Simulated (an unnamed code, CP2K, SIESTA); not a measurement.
## One structure in several programs: InCuS2 (P1, 8 atoms in the cell)

Self-consistent single point, at a second geometry (atoms moved at random). First geometry:

```yaml
crystal:
  lattice:
    - [-2.81182, 2.81182, 5.66711]
    - [2.81182, -2.81182, 5.66711]
    - [2.81182, 2.81182, -5.66711]
  atoms:
    - { symbol: In, position: [0.50000, 0.50000, 0.00000] }
    - { symbol: In, position: [0.25000, 0.75000, 0.50000] }
    - { symbol: Cu, position: [0.75000, 0.25000, 0.50000] }
    - { symbol: Cu, position: [0.00000, 0.00000, 0.00000] }
    - { symbol: S, position: [0.87500, 0.90380, 0.52880] }
    - { symbol: S, position: [0.09620, 0.62500, 0.97120] }
    - { symbol: S, position: [0.37500, 0.34620, 0.47120] }
    - { symbol: S, position: [0.65380, 0.12500, 0.02880] }
```

Second geometry:
```
InCuS2
1.0
   -2.81182     2.81182     5.66711
    2.81182    -2.81182     5.66711
    2.81182     2.81182    -5.66711
In Cu S
2 2 4
Direct
  0.49143   0.50044   0.98940
  0.25289   0.74753   0.50053
  0.74324   0.25116   0.48650
  0.98880   0.00111   0.99425
  0.88120   0.90382   0.53430
  0.11019   0.62895   0.98930
  0.37300   0.34270   0.47843
  0.65924   0.12430   0.02729
```

Shared settings, as the unnamed code writes them: kpoints.mp_grid.grid = 4 4 4; scf.occupations.method = gaussian; scf.occupations.width = 0.136 eV. Potentials and cutoffs stand in the table.

| code | model | ΔF from the first geometry (meV/atom) | pressure (GPa) | largest force (eV/Å) | cutoff |
|---|---|---|---|---|---|
| SIESTA | GGA PBE, numerical atomic orbitals DZP, PseudoDojo PBE standard norm-conserving potentials (rewritten from UPF to PSML) | 15.1 | -1.45 | 0.922 | grid 400 Ry |
| CP2K | PBE, GPW, DZVP-MOLOPT-SR-GTH basis, GTH-PBE potentials (GTH_POTENTIALS) | 13.9 | -0.54 | 0.904 | grid 600 Ry |
| unnamed code | PBE, PAW files | 13.4 | -1.12 | 0.872 | 420 eV |

Size of the force on each atom (eV/Å): Sizes of forces hide their directions.

```
code      In1    In2    Cu3    Cu4     S5     S6     S7     S8
------  -----  -----  -----  -----  -----  -----  -----  -----
SIESTA  0.909  0.418  0.274  0.366  0.262  0.744  0.922  0.472
CP2K    0.904  0.408  0.237  0.325  0.248  0.667  0.891  0.475
unnamed  0.871  0.391  0.204  0.289  0.228  0.652  0.872  0.448
```

On the unnamed code's run: spin polarisation is off.

The spread over the programs that give each value: ΔF from the first geometry within 1.7 meV/atom; pressure within 0.91 GPa; largest force within 0.050 eV/Å.

SIESTA and CP2K use small atom-centred bases, whose incompleteness enters pressures, forces and empty levels differently from a plane-wave cutoff. The unnamed code's pressure is given at a fixed set of plane waves, as the other plane-wave codes print theirs; with its correction for the finite basis it is -1.08 GPa.

The starting cell comes from a database of computed structures (which also holds hypothetical and non-ambient phases and stackings), without a prior relaxation at this level. Its lattice was rescaled by a random factor within 2.5 % of one. For this run, on top of that: atoms moved at random.

Keys are those of the unnamed code.
